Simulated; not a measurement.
## A computed series for CuBiSeO: element substitutions

Consider CuBiSeO (space group P4/nmm, No. 129; a = 3.8955 Å, c = 8.8952 Å; a structure from a computed database, relaxed here with PBEsol, its experimental status unchecked).

Each row replaces one element on all its sites; cell and atoms are relaxed.

Level of theory: PBEsol (PAW; 420 eV plane waves; without spin-orbit coupling).

| change | volume per atom | c/a ratio |
|---|---|---|
| base | 16.87 Å³ | 2.283 |
| Bi → In | 15.88 Å³ | 2.280 |
| Se → Pb | 19.80 Å³ | 3.063 |
| Bi → B | 12.03 Å³ | 2.830 |

Whether these cells are dynamically stable was not tested. As relaxed here, InCuSeO, CuBiPbO and CuBSeO are hypothetical phases, not in the database extracts checked. No Hubbard U is applied and all runs are without spin polarisation, so magnetic states were not tried. CuBiPbO and CuBSeO changed shape or symmetry markedly on relaxing and may have left the parent's structure type.
